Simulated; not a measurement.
Pressure series in hypothetical P6_3/mmc HgI2

The reference is HgI2 in the 2H-MoS2 type structure (space group P6_3/mmc, No. 194; a = 4.166 Å, c = 14.183 Å; a hypothetical phase, not in the database extracts checked).

Cell and atoms are relaxed at each pressure.

Method: PBE-D3(BJ), PAW, 420 eV (scalar-relativistic without spin-orbit coupling), earlier PAW set.

Notes on the quantities. enthalpy: H = E + PV relative to the base's energy.

| case | band gap | lattice parameter a | c/a ratio | enthalpy |
|---|---|---|---|---|
| base | 0.34 eV | 4.166 Å | 3.404 | – |
| pressure −1 GPa | 0.72 eV | 4.223 Å | 3.603 | -0.23 eV/atom |
| pressure 3 GPa | zero | 4.051 Å | 3.315 | +0.63 eV/atom |
| pressure 7 GPa | zero | 3.937 Å | 3.315 | +1.39 eV/atom |
| pressure 15 GPa | zero | 3.765 Å | 3.381 | +2.76 eV/atom |
| pressure 30 GPa | zero | 3.387 Å | 3.944 | +4.99 eV/atom |
| pressure 50 GPa | zero | 3.065 Å | 4.654 | +7.55 eV/atom |
| pressure 75 GPa | zero | 2.951 Å | 4.759 | +10.43 eV/atom |
| pressure 100 GPa | zero | 2.877 Å | 4.799 | +13.09 eV/atom |

A case with no gap was solved on a k-mesh chosen for an insulator, which is coarse for it. From pressure 30 GPa on, the axis ratios lie over 15 % from the base's, so the cell there is far from its starting form. Spin-orbit coupling, missing from the scalar runs, can matter with Hg and I. Load acts through the strain it causes; cell and atoms are relaxed under it. Whether these cells are dynamically stable was not tested. No other phases were tried under pressure. All final runs are without spin polarisation. The zero or small gap of HgI2 under pressure 3 GPa can change with the level of theory.
